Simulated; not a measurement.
Some atoms of an NVE trajectory of WSi2 (C11b type), cell Si36W18, with the crystal as the starting point [in the run: it stayed crystalline; mean temperature 1266 K (target 1220 K); density 9.35 g/cm³, volume +6 % from the start crystal's; mean pressure -0.9 GPa against a target of 0; under uneven stress (diagonal components 1.3 GPa apart)]; time step 2.0 fs, velocity Verlet. Level of theory: PBE (plane waves, PAW). On the run's last frame a denser k-mesh moved the forces by 0.047 eV/Å rms, the static pressure by 0.06 GPa and the free energy by 2 meV/atom, which is about how far such values are converged.

```csv
atom,mass (u),x y z (Å),v (Å/fs),F (eV/Å)
Si2,28.085,-0.41691 0.06274 3.12938,-0.004692 0.000856 -0.000476,0.0759 -0.7234 -0.2572
Si10,28.085,1.16102 4.73915 7.24473,0.001417 0.000724 0.005869,0.0396 0.2505 -2.4878
Si15,28.085,-0.56952 6.29948 5.58909,-0.006219 -0.001649 0.003312,1.0334 1.2255 1.5191
Si21,28.085,2.64460 -0.19002 5.94710,-0.001624 -0.003014 0.000189,0.7909 1.4939 -2.4402
Si46,28.085,7.87620 4.86614 7.32977,-0.005030 -0.005095 0.007954,-1.2241 -0.5069 -2.5127
Si50,28.085,6.22703 6.37030 3.27460,0.001811 0.004629 -0.003928,-0.0631 0.7863 -1.8449
W53,183.840,6.21604 6.41810 0.42522,-0.001039 0.000008 -0.002085,-1.5123 1.5473 0.5838
W54,183.840,7.74833 8.29114 4.50052,0.002165 -0.001414 -0.000025,0.3383 -3.3360 -3.2686
```

Problem. Give their positions one step later.

Solution. x' = x + vΔt + FΔt²/(2m), with 1 eV/(Å·u) = 0.0096485 Å/fs².
```tsv
atom	x' y' z' (Å)
Si2	-0.42624 0.06395 3.12825
Si10	1.16388 4.74077 7.25476
Si15	-0.58124 6.29702 5.59676
Si21	2.64190 -0.19502 5.94580
Si46	7.86530 4.85560 7.34395
Si50	6.23061 6.38010 3.26548
W53	6.21381 6.41828 0.42111
W54	7.75269 8.28796 4.50013
```
